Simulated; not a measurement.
# Response to strain in Pt

Consider Pt in the fcc (Cu type) structure (space group Fm-3m, No. 225; a = 3.972 Å; relaxed with 0.1 eV smearing). Axes: x, y, z lie along the cube axes.

Strains are applied to the cell and any free atomic positions relax; under biaxial strain the out-of-plane vector relaxes too; under stress the whole cell relaxes.

Computed with Kohn–Sham DFT with the PBE functional, run with PAW and 420 eV plane waves, spin-orbit coupling left out, earlier PAW set.

Notes on the quantities. energy relative to the base: free energy F; pressure: mean of the normal stresses, compression positive.

```tsv
change	shortest interatomic distance	energy relative to the base	pressure
base	2.809 Å	0 meV/atom	0.0 GPa
biaxial strain −2.51 %, plane normal [001], relaxed out of plane	2.738 Å	+16 meV/atom	4.6 GPa
biaxial strain −2.05 %, plane normal [001], relaxed out of plane	2.751 Å	+10 meV/atom	3.6 GPa
biaxial strain −1.74 %, plane normal [001], relaxed out of plane	2.760 Å	+7.3 meV/atom	3.0 GPa
biaxial strain −1.46 %, plane normal [001], relaxed out of plane	2.768 Å	+5.0 meV/atom	2.4 GPa
isotropic strain −2.08 %	2.750 Å	+52 meV/atom	18.5 GPa
tensor shear ε_xy = −2.29 %	2.744 Å	+7.6 meV/atom	0.5 GPa
tensor shear ε_xy = −3.18 %	2.719 Å	+15 meV/atom	1.0 GPa
uniaxial stress, 1 GPa tension along x	2.800 Å	+0.4 meV/atom	–
tensor shear ε_xz = −1.91 %	2.755 Å	+5.3 meV/atom	0.4 GPa
```

Beyond what the load breaks, stability against distortions was not tested. The final runs are not spin-polarised.
